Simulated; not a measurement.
# Point defect Mo vacancy + H interstitial in bcc Mo

Computed with PBE, PAW (plane waves to 420 eV). Cell and caveats: 54-site cell; 4×4×4 shifted k-points; start: the Mo site; off centre in the vacancy; not converged in cell size; the relaxation kept the symmetry of the starting site; relaxed from one start, so a lower configuration may exist.

Neighbours after relaxation, in Å: of the emptied site: H 1.26; of the H atom: Mo 1.90, Mo 2.25, Mo 2.25, Mo 2.25, Mo 2.25.

Formation energies E_f are those of the neutral cell. Chemical conditions: host crystal and elements as references (Δμ(Mo) = 0.00 eV, Δμ(H) = 0.00 eV; H taken from its element, since no compound that bounds it was computed at this level; only phases computed here count, gases as isolated molecules at 0 K). Reference phases: H: H2 molecule in a box, Mo: bcc Mo.

| charge | moment (μB) | point group | largest move off a lattice site (Å) | E_f, host crystal and elements as references (eV) |
|---|---|---|---|---|
| 0 | not spin-polarised | C4v | 0.03 | 2.55 |

Point groups are those of the whole cell at tolerances of 0.03 and 0.1 Å ("near" where only the looser one holds); none is given for unsettled states.
